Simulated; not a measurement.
```xyz
20
Lattice="4.3699 0.0000 0.0000 0.0000 4.3699 0.0000 0.0000 0.0000 28.4373" Properties=species:S:1:pos:R:3 pbc="T T T"
Zn     0.0000     0.0000     0.1361
Se     2.1850     0.0000     1.4533
Zn     2.1850     2.1850     2.7572
Se     0.0000     2.1850     4.0538
Zn     0.0000     0.0000     5.3528
Se     2.1850     0.0000     6.6514
Zn     2.1850     2.1850     7.9500
Se     0.0000     2.1850     9.2489
Zn     0.0000     0.0000    10.5456
Se     2.1850     0.0000    11.8495
Zn     2.1850     2.1850    13.1667
Te     0.0000     2.1850    14.7011
Zn     0.0000     0.0000    16.2392
Te     2.1850     0.0000    17.7833
Zn     2.1850     2.1850    19.3265
Te     0.0000     2.1850    20.8700
Zn     0.0000     0.0000    22.4136
Te     2.1850     0.0000    23.9568
Zn     2.1850     2.1850    25.5009
Te     0.0000     2.1850    27.0389
```

Method: PBE (plane waves to 420 eV, PAW). No spin–orbit coupling; with elements this heavy it can move edges by tenths of an eV. Its k-point mesh 6×6×1, Fermi–Dirac width 0.01 eV.

Problem. This cell holds two materials in layers. Name them, and give its gap.

Solution. A (001) superlattice of 5 double layers of ZnSe and 5 of ZnTe (both in the zinc blende type), in-plane lattice that of ZnTe; the cell holds Zn10Se5Te5.
| Quantity | Value |
|---|---|
| PBE gap of the superlattice over the mesh and listed points off it | 0.79 eV |
